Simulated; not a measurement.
Start from a 12-atom supercell of TiB₂ (space group P6/mmm, No. 191; a = 3.017 Å, c = 3.185 Å) at its relaxed geometry.

The values are results of PBEsol, without spin-orbit coupling, not measurements.

Before the change:

The pressure comes out as 0.0 GPa. The mean distance from the defect site to its nearest host atoms is 3.29 bohr.

One thing is altered: a neutral C on a B site (arrangement A), atoms relaxed at fixed cell, starting from a slightly rattled geometry.

Tabulated Pauling electronegativity and covalent radius: B 2.04, 0.84 Å; C 2.55, 0.76 Å.

Question: What happens to the largest displacement of a host atom from its site in the perfect cell, pressure and mean distance from the defect site to its nearest host atoms?

Answer: The largest displacement of a host atom from its site in the perfect cell comes out as 0.03 Å; the pressure goes from zero to -5.7 GPa; the mean distance from the defect site to its nearest host atoms shrinks by 0.06 bohr (3.29 bohr → 3.23 bohr).

The cell is small, so the values are those of an ordered compound at a high defect concentration; dilute-limit values will differ. The mesh was chosen for an insulator and is coarse for the gapless case. All final runs are without spin polarisation. The defect cell is not spin-polarised.
